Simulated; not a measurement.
Structure of amorphous Si$_{144}$ (periodic cell):

```xyz
144
Lattice="14.2981 0.0000 0.0000 0.0000 14.2981 0.0000 0.0000 0.0000 14.2981" Properties=species:S:1:pos:R:3 pbc="T T T"
Si     9.5441    14.2585     1.8508
Si     0.7213     2.8236     5.9136
Si     5.1159     2.2010     6.9887
Si    13.4323     0.6405     2.4137
Si     0.2228     4.0506    13.3706
Si     1.1733     9.1984     3.3237
Si    13.9916     5.1882     3.0071
Si     7.4687    11.0029    10.6594
Si     0.2155     7.1651     4.2497
Si    11.4670     6.1352    12.6145
Si     9.2441     5.7831    13.2930
Si     9.1658    12.6816    14.2718
Si     5.4791     5.0374    12.5047
Si    10.2726     2.7998     3.4392
Si     2.1320     6.6712     5.5264
Si    12.6495     9.3435     0.5058
Si    12.8842     7.0651    14.2896
Si    10.1592    12.0879     6.9954
Si     5.3182     7.2829     6.7518
Si     6.6374     1.5977     9.8122
Si     2.4694     4.4111     6.1176
Si     1.8946    13.3569     8.3997
Si    13.6039     5.5476     9.8205
Si     8.2705     7.1574     0.6090
Si     5.1544     8.5323     3.2249
Si     7.0345     3.3260     8.0416
Si     0.9869     1.6927     1.4476
Si     4.3364     7.0420    11.9829
Si     5.5491     4.4707     1.7617
Si     6.2400    12.5519     2.7400
Si     9.1245    12.7917     4.9516
Si     2.8874     6.2259    13.6497
Si    13.7886     2.2136     7.8170
Si     4.7490    11.7280     1.1317
Si    12.3623     1.8322     0.6494
Si     5.6056    12.0904     9.6568
Si     0.0828     1.7690    13.5736
Si     9.8040    10.8282    10.2121
Si     8.2727     1.6094     2.9201
Si    12.4473     4.1615     8.2607
Si     9.6349     1.9817    12.7945
Si     2.0812     4.5868    12.1237
Si     9.3302     6.6946     9.4954
Si     0.9909     4.0504     1.3703
Si     6.1334     6.1914     0.2700
Si     0.1254    11.6332    10.5025
Si     9.2129    10.7295     1.3633
Si     4.5647     9.7976    14.1766
Si     1.1802    11.8482     0.2888
Si     0.9481     7.6097    14.1629
Si    13.2363     3.6106     4.6021
Si     8.4978     9.2974    13.9285
Si     3.0555    12.1725     3.9886
Si     5.4599     5.3287     8.3974
Si     6.6063    10.1069    12.8476
Si    14.2133     9.9708     6.5479
Si     1.8453     8.6082     7.0089
Si    13.0518    13.3124     9.5391
Si     4.9353    10.2283     8.3309
Si    10.8904    13.4652     3.6048
Si     3.7387     1.3083     3.8094
Si    12.1147    10.4717    12.8255
Si    12.0693     5.9095     1.8940
Si     3.2150     4.8439     1.2596
Si    10.2944     9.9477     8.0135
Si    12.3510     8.7647     7.4371
Si    10.1215     1.3706     7.7580
Si    11.4941     2.3465    11.3933
Si     6.4451     1.1741    13.9627
Si    12.0505     1.3964     4.2317
Si     5.8771     0.0801     6.3445
Si    10.6391     3.0373     9.3313
Si    10.6881     0.3731    14.1524
Si     1.6857     5.4973     9.9518
Si    11.0557     3.7734     1.4095
Si     8.0326    11.2215     3.4284
Si     3.3282     2.2338     8.6043
Si    11.8291    14.2411    11.3049
Si     2.3464    11.5613     9.7976
Si    11.0079     7.5713     3.3616
Si     1.7566     0.8604     5.0439
Si     4.3169     3.2840     5.0637
Si     9.1142     3.6804     0.0224
Si     2.5715     7.5972    10.5710
Si     8.5681     8.3216     7.9702
Si     1.0119     0.5552    11.7755
Si    10.1318     9.4373    12.1040
Si     9.1178    13.6441     8.4559
Si    12.3276     7.2316     5.4607
Si     7.1770     2.8275     1.1771
Si     7.4996     7.6360     5.9814
Si    14.1011    10.9251     4.3151
Si     3.9759     9.3369     6.3582
Si     4.3822     6.7730     4.6313
Si     0.4343     0.6331     9.4310
Si     8.0812    13.0221    12.0962
Si    12.3157    12.8843    13.3295
Si     3.9474    12.2038    11.4848
Si    12.3824    12.9958     7.2870
Si     2.7682    10.6539    12.9603
Si     5.7131     4.9117     4.0558
Si     7.6681     1.0583    11.9281
Si     3.0684     0.5411     7.0196
Si     4.6079     7.8200     1.0398
Si     5.8009    12.2870    13.2735
Si     6.6634     5.0101    10.5136
Si     9.8891    13.1337    10.6077
Si    12.1496     0.9324     6.6185
Si     3.3506     0.1444    11.9374
Si     7.8684     0.6230     5.0755
Si     4.4273     1.7838    10.6055
Si     3.1104     0.8557     1.6048
Si     0.2565    12.7651    12.5536
Si     1.3897     8.8531    12.1632
Si     3.9694     3.2352    12.4460
Si     9.6741     4.1886     5.2618
Si     3.1870     4.5350     8.3517
Si     2.5043     7.0454     1.8976
Si     7.9938     6.7062    11.4320
Si     7.3769     8.9831     3.9997
Si    13.6687     9.5756    11.1942
Si     4.1162     1.3138    13.8377
Si     6.2641     8.2862    11.4309
Si    12.7838     4.3863    11.8207
Si     3.4226     9.8660     4.0681
Si     8.6793     7.2600     2.9696
Si     8.7228     4.4191     9.4098
Si    11.8520     4.9273     6.0463
Si     0.6202     9.6651     1.0675
Si     6.7337    13.8565     8.5181
Si    11.1650     9.7166     2.2410
Si     2.8443     9.3466     9.0378
Si     8.5794     2.4447     6.4172
Si    12.2401    11.6043     3.0699
Si    10.9824     7.5757    10.8612
Si     4.8812    13.5778     4.3790
Si     7.0650    13.4639     0.7501
Si     7.9443     5.7019     4.6153
Si     6.7582     9.1107     9.2599
Si     1.0605    12.8607     4.9390
Si    13.3484    12.7809     1.3185
Si    12.9315     7.8944     9.6410
Si     0.3290    12.2181     7.0492
Si     2.8083    12.8192     1.7066
```

Level of theory: PBE, scalar-relativistic without spin-orbit coupling (plane waves to 420 eV, PAW).

Preparation: random packing, an ab initio melt and quench, and a relaxation. The hot cell started wider than the set density and was brought back towards it in steps. It is a model cell: composition and starting density were chosen by hand, and all elements were melted together. No dispersion term was used. Its density started from a set value of 2.33 and ended at 2.30 g/cm³. Cooling (nominally 110 K/ps over its main leg) ran many orders faster than in experiment, which tends to leave more defects and strain. One small periodic cell is one sample of the glass; other quenches scatter about these values. The volume was free in the relaxation, at fixed shape. Stress components on the final sampling reach 1.0 GPa. On a 2×2×2 Γ-centred mesh force components of up to 0.23 eV/Å stay, since the relaxation ran on the zone centre alone. Cycles of charging lowered its energy after that relaxation.

Neighbours within Si-Si 2.72 Å count as bonded.

Task: Give the coordination numbers, mean bond lengths and angles.

Result: 
```
Quantity                                                 Value
-----------------------  -------------------------------------
Mean coordination of Si           4.10 (130 with 4, 14 with 5)
Mean Si-Si bond          2.391 Å (spread 0.062 Å, 295 counted)
Bond angle at Si                     mean 108.0°, spread 15.9°
```

Task: Which atoms depart from the most common coordination of their element?

Result: Si3 has 5 (Si71 2.34 Å, Si82 2.35 Å, Si77 2.41 Å, Si26 2.46 Å, Si103 2.64 Å); Si8 has 5 (Si36 2.38 Å, Si38 2.38 Å, Si139 2.46 Å, Si55 2.52 Å, Si96 2.55 Å); Si12 has 5 (Si137 2.37 Å, Si47 2.40 Å, Si96 2.45 Å, Si1 2.48 Å, Si73 2.51 Å); Si26 has 5 (Si133 2.41 Å, Si127 2.43 Å, Si3 2.46 Å, Si20 2.51 Å, Si54 2.57 Å); Si32 has 5 (Si28 2.35 Å, Si64 2.38 Å, Si42 2.38 Å, Si50 2.44 Å, Si118 2.70 Å); Si49 has 5 (Si144 2.37 Å, Si129 2.38 Å, Si113 2.41 Å, Si141 2.54 Å, Si100 2.57 Å); Si50 has 5 (Si114 2.40 Å, Si129 2.40 Å, Si17 2.43 Å, Si32 2.44 Å, Si118 2.62 Å); Si55 has 5 (Si52 2.32 Å, Si123 2.33 Å, Si105 2.36 Å, Si48 2.46 Å, Si8 2.52 Å); Si70 has 5 (Si14 2.40 Å, Si4 2.41 Å, Si108 2.43 Å, Si51 2.54 Å, Si60 2.59 Å); Si73 has 5 (Si1 2.34 Å, Si41 2.35 Å, Si35 2.36 Å, Si12 2.51 Å, Si97 2.55 Å); Si96 has 5 (Si107 2.34 Å, Si102 2.38 Å, Si12 2.45 Å, Si8 2.55 Å, Si105 2.67 Å); Si97 has 5 (Si113 2.37 Å, Si62 2.47 Å, Si78 2.49 Å, Si141 2.51 Å, Si73 2.55 Å); Si98 has 5 (Si109 2.36 Å, Si79 2.41 Å, Si100 2.44 Å, Si36 2.47 Å, Si105 2.58 Å); Si105 has 5 (Si55 2.36 Å, Si34 2.46 Å, Si137 2.48 Å, Si98 2.58 Å, Si96 2.67 Å).
